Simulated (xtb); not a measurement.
xtb 6.7.1, GFN1-xTB: Ba(fmdH)(Cp) (C1[NH][Ba+]<-[NH]=1.c1cc[cH-]c1), 17 atoms. The geometry is a generated start, not checked to be a minimum at this level.

```json
{
  "method": "GFN1-xTB",
  "--acc": "1 (default)",
  "--etemp (K)": "300 (default)",
  "detailed input (--input)": "none: ANC optimiser, Lindh (1995) Hessian, microcycle=20, maxdispl=1.0, hlow=0.01 (default)",
  "basis_functions": "58",
  "valence_electrons": "44"
}
```

```xyz
17

Ba     0.5080    -0.0642     0.1642
C      3.1142    -0.2190     1.0480
N      2.5053    -1.3100     0.6889
N      2.5304     0.9406     0.9994
H      4.1532    -0.2814     1.4004
H      3.0807    -2.1363     0.7812
H      3.1204     1.7013     1.3091
C     -2.0989    -0.8706    -0.0237
C     -1.6445    -0.7931    -1.3505
C     -1.4452     0.5645    -1.6598
C     -1.7786     1.3220    -0.5265
C     -2.1792     0.4366     0.4858
H     -2.4872    -1.7614     0.4591
H     -1.6300    -1.6111    -2.0618
H     -1.2471     0.9617    -2.6513
H     -1.8625     2.4016    -0.4901
H     -2.6390     0.7186     1.4276
```

The structure is relaxed from this start with --opt LEVEL for the levels crude, sloppy, loose, lax, normal, tight, vtight, extreme, once each. Up to the end of the extreme run atoms move by at most 1.5 Å along an axis.

Task: What is the loosest level that ends within 1 meV of the extreme run, and how many cycles does it take?

Result: normal: 73 cycles against 90, ending 0.57 meV above.

| level | cycles | energy above the extreme run (meV) | gradient norm (eV/Å) |
|---|---|---|---|
| crude | 4 | 140 | 0.16 |
| sloppy | 5 | 140 | 0.097 |
| loose | 6 | 140 | 0.046 |
| lax | 7 | 140 | 0.045 |
| normal | 73 | 0.57 | 0.028 |
| tight | 85 | 0.022 | 0.0063 |
| vtight | 90 | under 0.01 | 0.0019 |
| extreme | 90 | — | 0.0019 |
